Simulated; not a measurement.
```yaml
crystal:
  lattice:
    - [-3.99780, 0.00000, -6.59860]
    - [3.99619, 0.00000, -6.59762]
    - [3.99699, -6.92934, 0.00049]
  atoms:
    - { symbol: Ge, position: [0.30155, 0.63709, 0.16473] }
    - { symbol: Ge, position: [0.80024, 0.13887, 0.16095] }
    - { symbol: Ge, position: [0.30465, 0.62754, 0.67050] }
    - { symbol: Si, position: [0.80127, 0.13751, 0.67023] }
    - { symbol: Ge, position: [0.69976, 0.36113, 0.33905] }
    - { symbol: Ge, position: [0.19845, 0.86291, 0.33527] }
    - { symbol: Si, position: [0.69873, 0.36249, 0.82977] }
    - { symbol: Ge, position: [0.19535, 0.87246, 0.82950] }
    - { symbol: Ge, position: [0.88930, 0.54982, 0.33905] }
    - { symbol: Ge, position: [0.38682, 0.05182, 0.33527] }
    - { symbol: Ge, position: [0.88415, 0.54804, 0.82950] }
    - { symbol: Si, position: [0.38104, 0.05774, 0.82977] }
    - { symbol: Ge, position: [0.11318, 0.44818, 0.16473] }
    - { symbol: Ge, position: [0.61070, 0.95018, 0.16095] }
    - { symbol: Si, position: [0.11896, 0.44226, 0.67023] }
    - { symbol: Ge, position: [0.61585, 0.95196, 0.67050] }
```

The mixing enthalpy is taken against the end members in the hexagonal diamond (lonsdaleite) type (which need not be the stable form of every end member), relaxed in the same cell and mesh.

Levels used, each named beside its values: PBE (plane waves to 420 eV, PAW); HSE06 (plane waves to 420 eV, PAW). Geometries and values that name no level are of the first. No value includes spin–orbit coupling. Its k-point mesh 4×4×4, Fermi–Dirac width 0.01 eV. HSE06 ran on a mesh of its own (3×3×3), and its gap is the one on that mesh.

Q: Give the composition and order of this alloy cell, and its volume, bond lengths, mixing enthalpy and gap.

A: A 16-atom cell of (Si,Ge) started in the hexagonal diamond (lonsdaleite) structure, site fractions Si 0.250, Ge 0.750, short-range order 0.00 among the nearest mixed sites of the first mixed sublattice (0 is random, a negative value favours unlike neighbours), space group C2/c at the end, a special quasirandom arrangement (SQS), repeated periodically to mimic a random alloy.
volume per atom: 22.84 Å³
Ge–Ge bonds (within 1.22 times the sum of covalent radii): 2.479 Å on average, from 2.457 to 2.496 (18)
Ge–Si bonds (within 1.22 times the sum of covalent radii): 2.439 Å on average, from 2.432 to 2.448 (12)
Si–Si bonds (within 1.22 times the sum of covalent radii): 2.380 Å on average, from 2.380 to 2.380 (2)
mixing enthalpy per site of the mixed sublattice: 14 meV
departure of the mean lattice parameter from Vegard's line: -0.2 %
HSE06 gap (3×3×3 mesh): 0.49 eV
